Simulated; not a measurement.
PbTiO3 (tetragonal perovskite), cell Ti18Pb18O54, begun in the crystal structure [in the run: it stayed crystalline; mean temperature 747 K (target 780 K); under uneven stress (diagonal components 1.0 GPa apart); cell edges 0, -1, +15 % from the start crystal's; besides heat or pressure, so large a change may be the level's miss, or another phase or state]; MD at a mean temperature of 747 K and a mean pressure of 0.0 GPa, 1.4 ps sampled (in preparation the cell's angles were held), k-points: Γ only, no spin polarisation or spin-orbit coupling.

Prepared at the same level. Nuclei are classical, so zero-point motion is missing. On the run's last frame a denser k-mesh moved the forces by 0.023 eV/Å rms, the static pressure by -0.10 GPa and the free energy by -4 meV/atom, which is about how far such values are converged. Warnings of the run: stress scf threshold loose, symmetry auto disabled.

Q: Predict the coordination of Ti (bonds up to O-Ti 2.54 Å); coordination of O (bonds up to O-Ti 2.54 Å); O-Ti-O angle from PBE.

A: 
| Quantity | Result |
|---|---|
| coordination of Ti (bonds up to O-Ti 2.54 Å) | 5.00 (5-fold 100 %) |
| coordination of O (bonds up to O-Ti 2.54 Å) | 1.67 (2-fold 67 %, 1-fold 33 %) |
| O-Ti-O angle | mean 106°, spread 24°, most frequent near 86° |
